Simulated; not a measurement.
Structure of amorphous Si24O50Ti (periodic cell): The frame is taken from the quench, at a set temperature of 300 K (mean kinetic temperature of the stretch 338 K), run with the CHGNet potential and a short-range wall. O atoms were pushed apart under 1.9 Å during the dynamics, to hinder bonds among them. The volume is set by the preparation, not predicted. It is a model cell: composition and starting density were chosen by hand, and all elements were melted together. The stretch lasted under a few ps.

```
TiO50Si24
1.0
   10.40554     0.00000     0.00000
    0.00000    10.40554     0.00000
    0.00000     0.00000    10.40554
Si O Ti
24 50 1
Cartesian
  4.88981   2.08671   5.10444
  3.48369   2.59231   7.68735
  0.65142   9.08804   7.78162
  1.16755   4.35242   1.52947
  2.44230   0.39859   3.97408
  0.42100   6.60651   6.20922
  0.78763   3.77573   7.57543
  9.72002   9.34406   0.32067
  0.54155   1.44128   1.80647
  2.60874   7.62473   4.10958
  5.55067   4.18481   9.09310
  3.49521   9.94223   8.01946
  6.16212   3.58776   2.64135
  5.84903   6.85092   8.64846
  8.27953   3.44003   8.20104
  6.83882   8.04364   0.84152
  4.26673   4.28699   1.36957
  8.28188   5.07443   5.41963
  9.15405   3.49191   3.03340
  1.43164   7.27286   1.22298
  7.68631   0.93351   6.37827
  6.25513   8.90890   6.58794
  4.07310   8.58072  10.35616
  0.09646   1.20825   5.94216
  0.30805   0.11580   7.06033
  1.89372   7.06962   2.73664
 10.18794   0.36488   0.86381
  4.67494   4.74899  10.31152
  4.82452   2.76662   8.61797
  6.36261   8.54593   5.03811
  6.97230   7.40926   2.32998
  2.27267   8.93153   7.75316
  1.85483   0.76694   2.52864
  5.42258   5.41699   8.02181
  4.45063   7.49369   9.16463
  1.04802   2.82747   0.93761
  5.01888   2.88548   1.63252
  0.37745   2.72585   6.41703
  6.16363   1.31997   5.83938
  4.13080   6.96239   4.18460
  7.67720   3.33644   2.11627
  0.12107   8.26660   1.27788
  7.53607   9.81291   6.94656
 10.33942   7.79922   7.21631
  7.15428   3.74959   9.28351
  8.65849   3.67875   4.51752
  8.01373   4.61074   7.01171
  0.99523   5.76679   0.64289
  0.94239   5.39097   7.09957
  6.80040   6.89329  10.09347
  8.97465   1.06513   5.35834
  2.79649   9.22630   4.08694
  1.27567   0.91918   4.91085
  3.11069   1.01333   7.51079
  8.05885   9.08183   0.47978
 10.26919   4.60774   2.57026
  7.98757   1.88635   7.65374
  2.20711   3.42667   8.24611
  5.52593   5.13059   2.36488
  9.55166   6.05298   5.35550
  6.55311   7.67483   7.51111
  5.78443   3.08257   4.14789
 10.19351   9.28659   9.13835
  5.40115   8.87568   0.80979
  7.00778   5.81784   4.79643
  2.76321   4.47773   1.93067
  2.57801   8.13337   0.40103
  1.59591   7.24666   5.29184
  4.77036   9.50712   7.02742
  4.01640   2.94517   6.17329
  3.89637   1.12865   4.26270
  9.88215   1.98866   2.89998
  9.85136   3.71019   8.56164
  3.87056  10.05891   9.61704
  6.02515   7.10583   3.86264
```

Calculation: PBE, scalar-relativistic without spin-orbit coupling (plane waves to 420 eV, PAW). Sampling: the zone centre alone; Fermi-Dirac width 0.02 eV; no spin polarisation.

### Question
What static pressure (without the ions' kinetic part) does the frame have on this sampling and cutoff?

### Answer
0.07 GPa

### Question
Give the forces on the atoms.

### Answer

```csv
atom,Fx,Fy,Fz
Si1,1.70,0.08,-0.09
Si2,1.39,-1.19,-0.67
Si3,-0.92,2.07,0.65
Si4,-0.81,1.37,-0.59
Si5,1.42,-0.15,0.26
Si6,-0.51,0.35,-0.23
Si7,-1.90,2.03,-0.13
Si8,-0.58,-1.50,-0.93
Si9,0.50,0.39,-0.47
Si10,1.26,-0.69,-0.83
Si11,0.67,-2.02,-1.26
Si12,2.25,0.20,-0.68
Si13,-0.68,-0.20,0.65
Si14,0.09,0.46,2.30
Si15,0.34,-0.02,-2.90
Si16,0.50,0.44,-0.36
Si17,1.16,1.19,1.96
Si18,-0.10,-1.66,1.42
Si19,-0.73,-1.97,-1.82
Si20,-0.95,0.45,-0.42
Si21,-1.04,0.28,0.13
Si22,-1.44,1.45,0.03
Si23,-0.34,0.58,-2.02
Si24,-0.21,-0.10,-0.51
O25,0.03,-1.16,1.04
O26,0.52,0.02,0.90
O27,0.23,1.54,0.32
O28,-0.83,0.68,-0.06
O29,-0.39,1.03,0.20
O30,-0.55,-1.16,-2.15
O31,-0.11,0.47,0.35
O32,-0.82,-0.45,0.24
O33,-0.44,0.38,-1.87
O34,0.66,-0.83,0.40
O35,-0.50,0.57,0.45
O36,-0.46,-0.66,0.41
O37,0.27,-1.15,0.21
O38,0.37,0.70,-0.09
O39,0.22,-0.31,-0.22
O40,0.30,0.51,-0.35
O41,1.61,0.66,1.06
O42,-0.16,-0.43,-0.77
O43,0.60,1.47,-0.20
O44,-0.20,-1.41,-1.39
O45,-1.51,0.73,1.41
O46,-0.55,1.90,1.94
O47,0.21,-0.56,-1.25
O48,0.61,0.03,-0.12
O49,0.56,-2.62,0.78
O50,-0.66,-0.65,-1.77
O51,-0.30,-0.22,0.20
O52,-0.33,0.55,-0.11
O53,0.06,-0.02,-0.08
O54,-0.54,0.84,0.47
O55,1.42,0.28,0.08
O56,0.58,-0.78,-0.25
O57,0.70,1.59,0.87
O58,0.47,-0.13,0.20
O59,-1.21,-0.96,-0.24
O60,0.73,0.80,-0.26
O61,0.75,-1.66,0.49
O62,-0.20,0.25,-0.54
O63,-0.07,-0.13,2.30
O64,0.26,-0.55,1.11
O65,-0.97,0.57,-0.77
O66,0.50,-0.26,0.11
O67,0.15,-0.71,0.83
O68,-0.26,-0.56,0.42
O69,-0.18,-0.14,0.40
O70,-0.43,0.71,-0.04
O71,-0.50,-0.13,-0.20
O72,-0.48,1.12,0.03
O73,0.60,-0.33,0.79
O74,-0.38,-0.73,-0.49
Ti75,-0.48,-0.55,1.71
```
(forces in eV/Å)
